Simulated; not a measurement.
The reference is Ba in the bcc (W type) structure (space group Im-3m, No. 229; a = 5.020 Å).

(Cell as relaxed with PBE.)

Levels (PAW): PBE (420 eV, scalar-relativistic without spin-orbit coupling); PBEsol (420 eV, scalar-relativistic without spin-orbit coupling).

Each level relaxes its own structure.

| base | PBE | PBEsol |
|---|---|---|
| volume per atom | 63.25 Å³ | 58.17 Å³ |
| lattice parameter a | 5.020 Å | 4.882 Å |
| band gap | zero | zero |

Now apply this change: full substitution Ba → Ca; the structure is relaxed again.

| quantity | PBE | PBEsol |
|---|---|---|
| lattice parameter a | 4.385 Å | (withheld) |
| band gap | zero | (withheld) |

Problem. Given the PBE results, estimate those of PBEsol.

Solution. 
- lattice parameter a, PBEsol: 4.323 Å
- band gap, PBEsol: zero

PBE's lattice parameter a lies 0.0613 Å above PBEsol's (1.4 %); the two agree on the band gap. Neither level is exact; PBEsol is the comparison here, not a measurement.

No phonon test of stability was made. This is not the structure that Ca has at room temperature and ambient pressure.
